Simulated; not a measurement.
# What P = 0.7 GPa does to LiOsO₃

The reference is LiOsO3 (space group R3c, No. 161; a = 5.030 Å, c = 13.219 Å (hexagonal axes)).

Now apply this change: cell and atoms relaxed at P = 0.7 GPa.

Level of theory: PBEsol (PAW, scalar-relativistic without spin-orbit coupling). Γ-centred 11×11×11 mesh, Fermi–Dirac width 0.05 eV.

```json
[
 {"quantity": "volume per atom", "base": "9.65 Å³", "changed": "9.61 Å³", "shift": "-0.04 Å³"},
 {"quantity": "density", "base": "8.43 g/cm³", "changed": "8.47 g/cm³", "shift": "+0.03 g/cm³"},
 {"quantity": "lattice parameter a", "base": "5.030 Å", "changed": "5.023 Å", "shift": "-0.007 Å"},
 {"quantity": "c/a ratio", "base": "2.628", "changed": "2.629", "shift": "0.000"},
 {"quantity": "shortest interatomic distance", "base": "1.926 Å", "changed": "1.920 Å", "shift": "-0.005 Å"},
 {"quantity": "enthalpy H = E + PV relative to the base's energy", "base": "–", "changed": "+0.04 eV/atom", "shift": "–"},
 {"quantity": "band gap", "base": "zero", "changed": "zero", "shift": "–"}
]
```

Cost of the whole job for the changed cell (relaxation, final SCF and bands): about 5 core-minutes (a rough figure).

Relaxations can't break the symmetry they start with, and stability was not tested. In one run the seeded moments were lost during the SCF. No Hubbard U is applied, and the spin state is the run's own (LiOsO3 without spin polarisation); the real compound is also a metal, known for its polar structure.
